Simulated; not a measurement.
Amorphous B₆₀O₉₀, 150 atoms at 1.71 g/cm³, one PBE-relaxed geometry, zone centre. Methods: PBE-D3(BJ), scalar-relativistic without spin-orbit coupling; r2SCAN, scalar-relativistic without spin-orbit coupling; HSE06-D3(BJ), scalar-relativistic without spin-orbit coupling. Plane waves to 420 eV (r2SCAN 500 eV); exact exchange is cut at the cell's faces. At PBE the levels at the filled edge of the gap are localised (band-tail or defect states). All rungs ran without spin polarisation.

It comes from a melt-quench run on a machine-learned potential (CHGNet), relaxed afterwards by DFT. O atoms were pushed apart under 1.9 Å during the dynamics, to hinder bonds among them. The hot cell started wider than the set density and was brought back towards it in steps. It is the lowest in DFT energy of 4 quenches. It is a model cell: composition and starting density were chosen by hand, and all elements were melted together. The geometry includes D3(BJ) dispersion. Its density started from a set value of 1.85 and ended at 1.71 g/cm³. The quench (nominally 170 K/ps over its main leg) was far faster than any real one, so the model tends to hold more defects than a real film. Values belong to this one cell and scatter from quench to quench. Volume and shape were free in the relaxation.

The relaxation ran on the zone centre alone. At PBE the level gap is 5.97 eV on a 2×2×2 Γ-centred mesh, and the spacing at the zone centre alone 5.97 eV.

What zone-centre spacing does r2SCAN give, roughly?

6.58 eV (+0.61 eV against PBE).

What zone-centre spacing does HSE06 give, roughly?

7.69 eV (+1.72 eV against PBE).

The highest filled and the lowest empty state spread over these numbers of atoms (participation numbers): PBE: 9.7 and 126.4; r2SCAN: 10.5 and 129.8; HSE06: 13.0 and 119.2.
